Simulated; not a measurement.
BN (wurtzite; a metastable form), cell B64N64, begun in the crystal structure [in the run: it stayed crystalline; mean temperature 293 K (target 300 K)]; MD at a mean temperature of 293 K and a mean pressure of 0.0 GPa, 4.3 ps sampled (in preparation the cell's angles were held), k-points: Γ only, no spin polarisation or spin-orbit coupling.

Prepared at the same level. Nuclei are classical, so zero-point motion is missing. On the run's last frame a denser k-mesh moved the forces by 0.033 eV/Å rms, the static pressure by -0.17 GPa and the free energy by -6 meV/atom, which is about how far such values are converged. Warnings of the run: stress scf threshold loose, symmetry auto disabled.

Q: What first peak of g(B-N); first peak of g(N-N); B-N-B angle; Kohn-Sham gap at the supercell's Γ point, along the run does r2SCAN give?

A: 
| Quantity | Value |
|---|---|
| first peak of g(B-N) | 1.57 Å, height 14.7 |
| first peak of g(N-N) | 2.55 Å, height 14.6 |
| B-N-B angle | mean 109°, spread 2°, most frequent near 110° |
| Kohn-Sham gap at the supercell's Γ point, along the run | mean 5.91 eV, spread 0.05, from 5.78 to 6.06 eV |
